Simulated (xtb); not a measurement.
xtb 6.7.1, GFN2-xTB: Ti(NEt2)(Me)3 (CC[N](CC)[Ti]([CH3])([CH3])[CH3]), 28 atoms. The geometry is a generated start, not checked to be a minimum at this level.

method: GFN2-xTB
--acc: 1 (default)
--etemp (K): 300 (default)
detailed input (--input): none: ANC optimiser, Lindh (1995) Hessian, microcycle=20, maxdispl=1.0, hlow=0.01 (default)
basis functions: 61
valence electrons: 56

```xyz
28

Ti     0.8991    -0.5254    -0.3954
N     -0.6358    -0.3315     0.5974
C     -0.6462     0.3690     1.8617
C     -0.2574     1.8533     1.7189
C     -1.9231    -0.5614    -0.0094
C     -2.5597     0.6978    -0.6280
H     -1.6398     0.3011     2.3334
H      0.0796    -0.1125     2.5419
H     -0.1736     2.3199     2.6985
H      0.7045     1.9246     1.2006
H     -1.0051     2.3921     1.1405
H     -1.7866    -1.3062    -0.8117
H     -2.6293    -0.9818     0.7306
H     -1.8430     1.1691    -1.3036
H     -3.4552     0.4310    -1.1858
H     -2.8403     1.4074     0.1479
C      2.6868     0.0462     0.4958
H      2.6675    -0.1003     1.5887
H      2.9504     1.0999     0.3039
H      3.5073    -0.5707     0.0973
C      0.8617     0.3703    -2.2745
H      0.6277     1.4486    -2.2514
H      0.1209    -0.1167    -2.9345
H      1.8484     0.2596    -2.7572
C      1.0768    -2.5771    -0.6869
H      1.8449    -2.7901    -1.4481
H      0.1368    -3.0446    -1.0200
H      1.3827    -3.0714     0.2494
```

Charge 0 and multiplicity 1 are set for this test and not shown to be the ground state.

The structure is relaxed from this start with --opt LEVEL for the levels crude, sloppy, loose, lax, normal, tight, vtight, extreme, once each. Up to the end of the extreme run atoms move by at most 1.8 Å along an axis.

**Question.** Which level is enough to come within 5 meV of the tightest end point?

**Answer.** tight: 110 cycles against 129, ending 0.10 meV above.

```
level    cycles  energy above the extreme run (meV)  gradient norm (eV/Å)
-------  ------  ----------------------------------  --------------------
crude         1                                  45                  0.15
sloppy        1                                  45                  0.15
loose         1                                  45                  0.15
lax           4                                  43                 0.089
normal       25                                  34                 0.013
tight       110                                0.10                0.0062
vtight      126                          under 0.01                0.0022
extreme     129                                   —               0.00090
```
